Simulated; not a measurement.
Partial pair distribution functions of a relaxed model of amorphous indium oxide (In42O63), broadened by 0.06 Å; density 6.67 g/cm³. Level of theory: PBE, scalar-relativistic without spin-orbit coupling (plane waves to 420 eV, PAW).

The cell was made by melting and quenching with the CHGNet potential and then relaxed with DFT. O atoms were pushed apart under 1.9 Å during the dynamics, to hinder bonds among them. The hot cell started wider than the set density and was brought back towards it in steps. It is the lowest in DFT energy of 4 quenches. It is a model cell: composition and starting density were chosen by hand, and all elements were melted together. No dispersion term was used. Its density started from a set value of 6.67 and ended at 6.67 g/cm³. Cooling (nominally 180 K/ps over its main leg) ran many orders faster than in experiment, which tends to leave more defects and strain. A cell of this size samples the disorder only roughly. The volume was held where the preparation left it, at a PBE pressure of 0.6 GPa. Stress components on the final sampling reach 1.2 GPa.

```csv
r (Å),g In-O,g In-In,g O-O
1.85,0.00,0.00,0.00
1.95,0.27,0.00,0.00
2.05,3.36,0.00,0.00
2.15,7.89,0.00,0.00
2.25,6.33,0.00,0.00
2.35,2.39,0.00,0.00
2.45,0.52,0.00,0.01
2.55,0.15,0.00,0.24
2.65,0.11,0.00,1.07
2.75,0.15,0.00,1.92
2.85,0.13,0.00,2.56
2.95,0.19,0.01,2.21
3.05,0.21,0.20,1.96
3.15,0.28,0.79,1.89
3.25,0.42,2.22,2.01
3.35,0.40,3.93,1.79
3.45,0.32,3.18,1.38
3.55,0.39,2.25,1.04
3.65,0.66,2.58,0.91
3.75,0.62,2.26,0.76
3.85,0.75,2.11,0.87
3.95,0.99,1.77,0.86
4.05,1.08,1.14,0.74
4.15,1.26,0.72,0.72
4.25,1.27,0.78,1.04
4.35,1.29,0.48,1.05
4.45,1.42,0.41,0.78
4.55,1.66,0.34,0.52
4.65,1.62,0.23,0.48
4.75,1.37,0.33,0.49
4.85,1.20,0.40,0.58
4.95,1.26,0.47,0.74
5.05,1.40,0.64,0.78
5.15,1.17,0.54,0.88
5.25,0.99,0.56,0.94
5.35,1.02,0.64,1.08
5.45,1.02,0.63,1.11
5.55,0.99,0.72,1.21
5.65,0.87,0.96,1.28
```

Within 2.58 Å each In has 5.50 O neighbours on average.
